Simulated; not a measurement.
A (0001) superlattice of 6 layers of AlN and 6 of B0.125Al0.875N (both in the wurtzite type), in-plane lattice that of AlN; the cell holds Al45N48B3 (the alloy is one fixed pattern in a 16-atom cell, repeated, and so ordered). The layers are 15.1 Å (AlN) and 14.5 Å (B0.125Al0.875N) thick, and the averaged potential energy of an electron has a slope of -1.2 MV/cm × e in AlN.

Computed with PBE (plane waves to 420 eV, PAW). Spin–orbit coupling is left out. Its k-point mesh 5×5×1, Fermi–Dirac width 0.01 eV.

**Question.** What slope does periodicity ask of B0.125Al0.875N, and what drop builds up across AlN?

**Answer.** The potential must return over a period, so the slope in B0.125Al0.875N is −(-1.2) × 15.1 / 14.5 = +1.2 MV/cm × e if the steps at the two interfaces cancel; the supercell shows +1.5. The drop across AlN is 0.18 eV.
